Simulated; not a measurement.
The reference is VO$_{2}$ in the rutile structure (space group P4_2/mnm, No. 136; a = 4.5403 Å, c = 2.8303 Å; ferromagnetic). Axes: x, y, z lie along a, b, c of the conventional cell.

Level of theory: r2SCAN, no spin-orbit coupling.

Strains are applied to the cell and any free atomic positions relax; under biaxial strain the out-of-plane vector relaxes too.

One change was made to it. Results:

```json
[
 {"quantity": "volume per atom", "base": "9.72 Å³", "after": "10.43 Å³"},
 {"quantity": "largest site moment", "base": "0.89 μB", "after": "0.91 μB"},
 {"quantity": "pressure (mean of the normal stresses, compression positive)", "base": "0.0 GPa", "after": "-11.0 GPa"}
]
```

Question: Which of these changes matches the shifts?
A. isotropic strain +1.88 %
B. isotropic strain +0.93 %
C. biaxial strain +4.64 %, plane normal [001], relaxed out of plane

Answer: C, biaxial strain +4.64 %, plane normal [001], relaxed out of plane. For comparison, the volume per atom in the other runs: isotropic strain +1.88 % gives 10.28 Å³; isotropic strain +0.93 % gives 10.00 Å³.

Other magnetic orders, which the real material may have, were not ruled out. Without a gap, meshes like the base's 10×10×16 leave anisotropic stresses uncertain by several tenths of a GPa, and small strain energies with them. No phonon test of stability was made. No Hubbard U is applied, and correlation can decide whether such a compound is a metal.
